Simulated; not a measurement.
Report: WO₃ (Pm-3m), uniaxial stress along [110]

Cell and atoms are relaxed with PBEsol to each stress (compression positive); bands and masses by PBEsol with spin-orbit coupling, rigid bands (plane waves, PAW). Strains are changes of length against the unloaded cell.

```yaml
crystal:
  lattice:
    - [3.79934, 0.00000, 0.00000]
    - [0.00000, 3.79934, 0.00000]
    - [0.00000, 0.00000, 3.79934]
  atoms:
    - { symbol: W, position: [0.00000, 0.00000, 0.00000] }
    - { symbol: O, position: [0.00000, 0.00000, 0.50000] }
    - { symbol: O, position: [0.50000, 0.00000, 0.00000] }
    - { symbol: O, position: [0.00000, 0.50000, 0.00000] }
```

```json
[
 {"stress (GPa)": "-2.00", "strain [110] (%)": "0.86", "strain [1−10] (%)": "-0.56", "strain [00−1] (%)": "-0.02", "gap (eV)": "0.386", "mean mₑ*": "0.27"},
 {"stress (GPa)": "-1.00", "strain [110] (%)": "0.43", "strain [1−10] (%)": "-0.28", "strain [00−1] (%)": "-0.01", "gap (eV)": "0.392", "mean mₑ*": "0.26"},
 {"stress (GPa)": "0", "strain [110] (%)": "0", "strain [1−10] (%)": "0", "strain [00−1] (%)": "0", "gap (eV)": "0.397", "mean mₑ*": "0.26"},
 {"stress (GPa)": "1.00", "strain [110] (%)": "-0.43", "strain [1−10] (%)": "0.29", "strain [00−1] (%)": "0.01", "gap (eV)": "0.395", "mean mₑ*": "0.26"},
 {"stress (GPa)": "2.00", "strain [110] (%)": "-0.86", "strain [1−10] (%)": "0.57", "strain [00−1] (%)": "0.02", "gap (eV)": "0.395", "mean mₑ*": "0.27"}
]
```

[110] is the direction of the load. Masses are conductivity masses at 300 K in electron masses, harmonic means over x, y and z.

From the two loads next to zero, find the Young modulus and the ratio of transverse to axial strain, taking [1−10].

Between -1.00 and 1.00 GPa the strain along [110] changes by -0.86 % and that along [1−10] by 0.57 %. The modulus is 2.00/0.0086 = 230 GPa and the ratio of the strains 0.66 (PBEsol, atoms relaxed).

How fast does the gap move on either side of zero load?

Under tension, (0.386 − 0.397) eV over -2.00 GPa = 6 meV/GPa, or about -1.3 eV per unit strain; under compression, (0.395 − 0.397) eV over 2.00 GPa = -1 meV/GPa, or about 0.2 eV per unit strain. The two slopes part by 7 meV/GPa; gaps are resolved to about 0.01 eV, which allows 10 meV/GPa, so these rows don't tell them apart.

Masses are those of dilute carriers in rigid bands with one relaxation time, without polarons. Third decimals of gaps are kept for the arithmetic. Every relaxation keeps the starting phase (space group Cmmm under this load), so a transition, a distortion that breaks the symmetry or fracture can't show.

WO3 (Pm-3m) is not the form stable at room temperature and pressure; it is a metastable, high-pressure, high- or low-temperature or hypothetical form.
